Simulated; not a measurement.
# BaS, response to strain

The parent structure is BaS in the rock salt structure (space group Fm-3m, No. 225).

```
CELL_PARAMETERS angstrom
      0.00000     3.16573     3.16573
      3.16573     0.00000     3.16573
      3.16573     3.16573     0.00000
ATOMIC_POSITIONS crystal
  Ba 0.00000 0.00000 0.00000
  S  0.50000 0.50000 0.50000
```

Cartesian axes are those of the cell as printed.

Strains are applied to the cell and any free atomic positions relax.

Level of theory: PBEsol, no SOC.

Notes on the quantities. energy relative to the base: free energy F.

```json
[
 {"case": "base", "electron mass": "1.3 mₑ along k, 0.32 mₑ across (at X)", "band gap": "2.04 eV", "energy relative to the base": "0 meV/atom", "volume per atom": "31.73 Å³", "gap character": "–"},
 {"case": "uniaxial strain ε_zz = −3.00 %", "electron mass": "1.2 mₑ along k, 0.32 mₑ across (at X)", "band gap": "1.88 eV", "energy relative to the base": "+11 meV/atom", "volume per atom": "30.77 Å³", "gap character": "indirect, Γ → M"},
 {"case": "uniaxial strain ε_zz = −2.50 %", "electron mass": "1.2 mₑ along k, 0.32 mₑ across (at X)", "band gap": "1.91 eV", "energy relative to the base": "+7.2 meV/atom", "volume per atom": "30.93 Å³", "gap character": "indirect, Γ → M"},
 {"case": "uniaxial strain ε_zz = −1.00 %", "electron mass": "1.3 mₑ along k, 0.32 mₑ across (at X)", "band gap": "1.99 eV", "energy relative to the base": "+1.1 meV/atom", "volume per atom": "31.41 Å³", "gap character": "indirect, Γ → M"},
 {"case": "uniaxial strain ε_zz = −0.50 %", "electron mass": "1.3 mₑ along k, 0.32 mₑ across (at X)", "band gap": "2.01 eV", "energy relative to the base": "+0.3 meV/atom", "volume per atom": "31.57 Å³", "gap character": "indirect, Γ → M"},
 {"case": "uniaxial strain ε_zz = +0.50 %", "electron mass": "1.3 mₑ along k, 0.32 mₑ across (at X)", "band gap": "2.04 eV", "energy relative to the base": "+0.2 meV/atom", "volume per atom": "31.89 Å³", "gap character": "indirect, Γ → X"},
 {"case": "uniaxial strain ε_zz = +1.00 %", "electron mass": "1.3 mₑ along k, 0.32 mₑ across (at X)", "band gap": "2.04 eV", "energy relative to the base": "+1.0 meV/atom", "volume per atom": "32.04 Å³", "gap character": "indirect, Γ → X"},
 {"case": "uniaxial strain ε_zz = +1.50 %", "electron mass": "1.3 mₑ along k, 0.32 mₑ across (at X)", "band gap": "2.04 eV", "energy relative to the base": "+2.1 meV/atom", "volume per atom": "32.20 Å³", "gap character": "indirect, Γ → X"},
 {"case": "uniaxial strain ε_zz = +2.00 %", "electron mass": "1.3 mₑ along k, 0.33 mₑ across (at X)", "band gap": "2.05 eV", "energy relative to the base": "+3.7 meV/atom", "volume per atom": "32.36 Å³", "gap character": "indirect, Γ → X"},
 {"case": "uniaxial strain ε_zz = +3.00 %", "electron mass": "1.3 mₑ along x, 0.32 mₑ along y, 0.34 mₑ along z (at X)", "band gap": "2.05 eV", "energy relative to the base": "+8.1 meV/atom", "volume per atom": "32.68 Å³", "gap character": "indirect, Γ → X"}
]
```

Masses are band curvatures over ±0.01 Å⁻¹ around the edge. Along k means along the line from Γ to the band edge. Stability against distortions was not tested. k-point labels follow each cell's own Brillouin zone.
